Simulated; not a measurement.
The reference is InAs in the zinc blende structure (space group F-43m, No. 216; a = 6.186 Å). Axes: x, y, z lie along the cube axes.

Level of theory: plane-wave PAW DFT at the PBE level (unnamed code 420 eV), no SOC.

For the base:

| Quantity | Value |
|---|---|
| Pressure | 0.0 GPa |
| Shortest interatomic distance | 5.062 bohr |
| Band gap | zero |

One thing is altered: biaxial strain −1.67 %, plane normal [111], relaxed out of plane (Cartesian); in-plane vectors clamped, the third vector and the atoms free.

Task: Predict the new pressure, shortest interatomic distance, energy relative to the base and band gap.

Result: The pressure (mean of the normal stresses, compression positive) goes from zero to 1.2 GPa; the shortest interatomic distance decreases by 0.049 bohr (5.062 bohr → 5.013 bohr); the energy goes up by 5.6 meV/atom; the band gap is still zero.

Whether these cells are dynamically stable was not tested. The final runs are not spin-polarised. The zero or small gap of InAs can change with the level of theory.
